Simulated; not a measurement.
# TiO2, response to strain

Take TiO2 in the rutile structure (space group P4_2/mnm, No. 136; a = 4.643 Å, c = 2.964 Å) as the base. Axes: x, y, z lie along a, b, c of the conventional cell.

Strains are applied to the cell and any free atomic positions relax; under biaxial strain the out-of-plane vector relaxes too.

Levels (PAW): PBE (420 eV, scalar-relativistic without spin-orbit coupling); r2SCAN (500 eV, no spin-orbit coupling).

The base cell above is that of PBE; each level relaxes its own structures.

```csv
case,"band gap, PBE","band gap, r2SCAN"
"biaxial strain −2.05 %, plane normal [001], relaxed out of plane",1.85 eV,2.24 eV
"biaxial strain +0.63 %, plane normal [001], relaxed out of plane",1.88 eV,2.23 eV
isotropic strain −2.43 %,1.94 eV,2.33 eV
```

PBE lies below r2SCAN in every row, by 0.35 eV to 0.39 eV. Near ties aside, they put the cases in the same order.

No phonon test of stability was made. The final runs are not spin-polarised.
